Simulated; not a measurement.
## CdSe: response to strain

Take CdSe in the zinc blende structure (space group F-43m, No. 216; a = 6.133 Å) as the base. Axes: x, y, z lie along the cube axes.

Strains are applied to the cell and any free atomic positions relax.

Level of theory: r2SCAN, without spin-orbit coupling.

Candidates:
(a) tensor shear ε_xy = +1.14 %
(b) tensor shear ε_xy = +1.71 %
(c) tensor shear ε_xy = +1.43 %

Notes on the quantities. energy relative to the base: free energy F.

### Question
Order them by energy relative to the base, lowest first.

### Answer
(a) tensor shear ε_xy = +1.14 % (+1.1 meV/atom), (c) tensor shear ε_xy = +1.43 % (+1.7 meV/atom), (b) tensor shear ε_xy = +1.71 % (+2.4 meV/atom)

Whether these cells are dynamically stable was not tested.
